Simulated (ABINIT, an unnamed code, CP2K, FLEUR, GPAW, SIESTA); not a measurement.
**One structure in several programs: Mg₂Ge (Fm-3m, 3 atoms in the cell)**

Self-consistent single point.

```xyz
3
Lattice="0.0000 3.1950 3.1950 3.1950 0.0000 3.1950 3.1950 3.1950 0.0000" Properties=species:S:1:pos:R:3 pbc="T T T"
Mg     1.5975     1.5975     1.5975
Mg     4.7925     4.7925     4.7925
Ge     0.0000     0.0000     0.0000
```

Shared settings, as the unnamed code writes them: kpoints.mp_grid.grid = 7 7 7; scf.occupations.method = fermi_dirac; scf.occupations.width = 0.0015 Ry. Potentials and cutoffs stand in the table.

```csv
code,model,pressure (GPa),gap on the mesh (eV),cutoff
unnamed code,"LDA (PW92), default PAW files made with PBE",-2.54,0.276,30.9 Ry
SIESTA,"LDA PW92, numerical atomic orbitals DZP, PseudoDojo LDA standard norm-conserving potentials (rewritten from UPF to PSML)",-0.23,0.227,grid 400 Ry
ABINIT,"LDA (PW92), norm-conserving pseudopotentials (PseudoDojo nc-sr-04 LDA standard)",-2.49,0.273,84 Ry
CP2K,"LDA (Pade form), GPW, DZVP-MOLOPT-PBE-GTH basis, GTH-PBE potentials (POTENTIAL_UZH)",1.19,0.310,grid 1000 Ry
FLEUR,"LDA (Perdew-Zunger), all-electron FLAPW (FLEUR), scalar-relativistic valence",–,0.295,Kmax 4.3 1/bohr
GPAW,"LDA (Perdew-Wang 92), GPAW PAW datasets LDA (gpaw-data 1.0.1)",-2.35,0.262,850 eV
```

A dash marks a value that a program does not give, or that is left out as unsure.

Gaps are read on the mesh. This Γ-centred mesh with odd divisions misses the X point, where the conduction band of Mg₂Ge has its minimum, so each program's true band gap is smaller than the value listed.

The spread over the programs that give each value: pressure within 3.73 GPa; gap on the mesh within 0.083 eV.

SIESTA and CP2K use small atom-centred bases, whose incompleteness enters pressures, forces and empty levels differently from a plane-wave cutoff. FLEUR treats all electrons, but the usual bases taken here (sphere radii, linearisation, local orbitals, empty states) were not tested for convergence, so the values are no reference for the others. The unnamed code's pressure is given at a fixed set of plane waves, as the other plane-wave codes print theirs. In the pressure, SIESTA (by 2.25) and CP2K (by 3.67) lie more than 1 GPa from the median of the plane-wave programs.

The starting cell has typed, rounded lattice constants, without a prior relaxation at this level.

Keys are those of the unnamed code.
